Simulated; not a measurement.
The reference is BeSe in the zinc blende structure (space group F-43m, No. 216; a = 5.129 Å). Axes: x, y, z lie along the cube axes.

Modification: compressive biaxial strain of 1.41 % in the plane normal to [001], as in epitaxy on a mismatched substrate; the out-of-plane cell vector and the atoms relax.

Levels (PAW): PBEsol (420 eV, no SOC); r2SCAN (500 eV, without spin-orbit coupling).

The geometry is relaxed with PBEsol.

- PBEsol smallest direct gap = 4.36 eV
- PBEsol gap character = indirect, Γ → X
- PBEsol pressure = 1.40 GPa
- PBEsol lowest conduction level above the VBM at special points = X 2.32 eV; M 2.50 eV; S 3.79 eV; S₀ 3.79 eV

Task: Predict the smallest direct gap, gap character, pressure and lowest conduction level above the VBM at special points from r2SCAN.

Result: The smallest direct gap goes up by 0.916 eV to 5.27 eV; the gap character is still indirect, Γ → X; the pressure rises by 1.71 GPa, from 1.40 GPa to 3.11 GPa; the lowest conduction level above the VBM at special points goes from X 2.32 eV; M 2.50 eV; S 3.79 eV; S₀ 3.79 eV to X 2.93 eV; M 3.13 eV; S 4.41 eV; S₀ 4.41 eV.

Single points use the geometry relaxed with PBEsol. Their cutoffs differ, which shifts pressures a little. Stability against distortions was not tested. Labels are those of the standard path for the cell's own space group.
